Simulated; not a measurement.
```xyz
24
Lattice="4.4259 0.0000 0.0000 -2.2130 3.8329 0.0000 0.0000 0.0000 43.4173" Properties=species:S:1:pos:R:3 pbc="T T T"
Hg     0.0000     0.0000     0.0008
Se     0.0000     0.0000     2.7191
Hg     0.0000     5.1106     3.6207
Se     0.0000     5.1106     6.3320
Hg     0.0000     2.5553     7.2339
Se     0.0000     2.5553     9.9461
Hg     0.0000     0.0000    10.8500
Se     0.0000     0.0000    13.5691
Hg     0.0000     2.5553    14.4732
Se     0.0000     2.5553    17.1915
Hg     0.0000     0.0000    18.0932
Se     0.0000     0.0000    20.8044
Hg     0.0000     5.1106    21.7063
Se     0.0000     5.1106    24.4185
Hg     0.0000     2.5553    25.3224
Se     0.0000     2.5553    28.0416
Hg     0.0000     5.1106    28.9457
Se     0.0000     5.1106    31.6639
Hg     0.0000     2.5553    32.5656
Se     0.0000     2.5553    35.2769
Hg     0.0000     0.0000    36.1788
Se     0.0000     0.0000    38.8909
Hg     0.0000     5.1106    39.7949
Se     0.0000     5.1106    42.5140
```

Calculation: PBE (plane waves to 420 eV, PAW). Spin–orbit coupling is left out; with elements this heavy it can move edges by tenths of an eV. Its k-point mesh 12×12×2, Fermi–Dirac width 0.01 eV.

Task: Which polytype is this, and how does it compare with the cubic form?

Result: HgSe 12R (hcch), stacking ACBABACBCBAC, hexagonality 50 %, space group R3m (a stacking that need not occur in nature); +2.9 meV/atom against 3C, layer spacing over a = 0.8175 (ideal 0.8165), PBE gap 0.00 eV.
